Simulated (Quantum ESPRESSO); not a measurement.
**Short convergence ladders for the (111) slab of SrF2 (cut from a parent of space group no. 225; 6 atoms in the cell)**

```yaml
crystal:
  lattice:
    - [4.08071, 0.00000, 0.00000]
    - [2.04036, 3.53400, 0.00000]
    - [0.00000, 0.00000, 18.99779]
  atoms:
    - { symbol: F, position: [0.66667, 0.66667, 0.36846] }
    - { symbol: F, position: [0.33333, 0.33333, 0.45615] }
    - { symbol: F, position: [0.00000, 0.00000, 0.54385] }
    - { symbol: F, position: [0.66667, 0.66667, 0.63154] }
    - { symbol: Sr, position: [0.00000, 0.00000, 0.41231] }
    - { symbol: Sr, position: [0.33333, 0.33333, 0.58769] }
```

Base method: PBE, PseudoDojo standard norm-conserving (PBE) pseudopotentials (plane waves; Quantum ESPRESSO).

Base settings: ecutwfc = 85 Ry; occupations = smearing; smearing = fd; degauss = 0.00147 Ry; mixing_mode = local-TF; potentials = {F: F.upf, Sr: Sr.upf}; K_POINTS = automatic 3 3 1 0 0 0; conv_thr = 1e-11 Ry; mixing_beta = 0.3.

The count of work is k-points × plane waves × bands × iterations; it is no time. Core times come from one kind of shared machine, to one figure; runs under 30 s give none.

**The vacuum**

The mesh stays at the base's, so the ladder's end is converged at best in this setting alone.

Only quantities that move along the ladder and can be compared are tabulated; the gap is left out on so coarse a mesh.

```tsv
vacuum between outermost atoms (Å)	free energy less the last step's (meV/atom)	largest difference of a force vector from the last step's (eV/Å)
3.0	14.12	0.141
5.0	0.20	0.001
7.0	0.01	0.000
14.0	0.00	0.000
20.0	0.00	0.000
```

Smallest vacuum between outermost atoms (Å) that holds the free energy within 5 meV/atom of the last step, with all finer ones: 5.0; the step before is off by 14 meV/atom.

Smallest vacuum between outermost atoms (Å) that holds the forces within 0.005 eV/Å of the last step, with all finer ones: 5.0; the step before is off by 0.14 eV/Å.

**The k-point mesh**

Only quantities that move along the ladder and can be compared are tabulated.

| K_POINTS | free energy less the last step's (meV/atom) | largest difference of a force vector from the last step's (eV/Å) | count of work / last | core time / last (rough) |
|---|---|---|---|---|
| automatic 2 2 1 0 0 0 | 8.57 | 0.042 | 0.25 | 0.2 |
| automatic 3 3 1 0 0 0 | 0.21 | 0.001 | 0.42 | 0.6 |
| automatic 5 5 1 0 0 0 | 0.00 | 0.000 | 0.71 | 0.7 |
| automatic 6 6 1 0 0 0 | 0.00 | 0.000 | 1.0 | 1 |

Coarsest K_POINTS that holds the free energy within 0.5 meV/atom of the last step, with all finer ones: automatic 3 3 1 0 0 0, at 0.42 of the last step's count of work; the step before is off by 8.6 meV/atom.

Coarsest K_POINTS that holds the forces within 0.02 eV/Å of the last step, with all finer ones: automatic 3 3 1 0 0 0, at 0.42 of the last step's count of work; the step before is off by 0.042 eV/Å.

**The plane-wave cutoff**

The mesh stays at the base's, so the ladder's end is converged at best in this setting alone.

Only quantities that move along the ladder and can be compared are tabulated; the gap is left out on so coarse a mesh.

```csv
ecutwfc,free energy less the last step's (meV/atom),largest difference of a force vector from the last step's (eV/Å),count of work / last
42 Ry,2448.64,0.069,0.25
51 Ry,651.12,0.010,0.33
59 Ry,157.80,0.005,0.47
85 Ry,0.19,0.000,0.78
102 Ry,0.00,0.000,1.0
```

Coarsest ecutwfc that holds the free energy within 2 meV/atom of the last step, with all finer ones: 85 Ry; the step before is off by 160 meV/atom.

Coarsest ecutwfc that holds the forces within 0.02 eV/Å of the last step, with all finer ones: 51 Ry, at 0.33 of the last step's count of work; the step before is off by 0.069 eV/Å.

On the base run: the starting cell has typed, rounded lattice constants, without a prior relaxation at this level. The slab is cut from that crystal, and its faces are unrelaxed. Its lattice was rescaled by up to half a per cent. Spin polarisation is off, though cut faces can carry moments; a gap of a slab can lie between surface states.
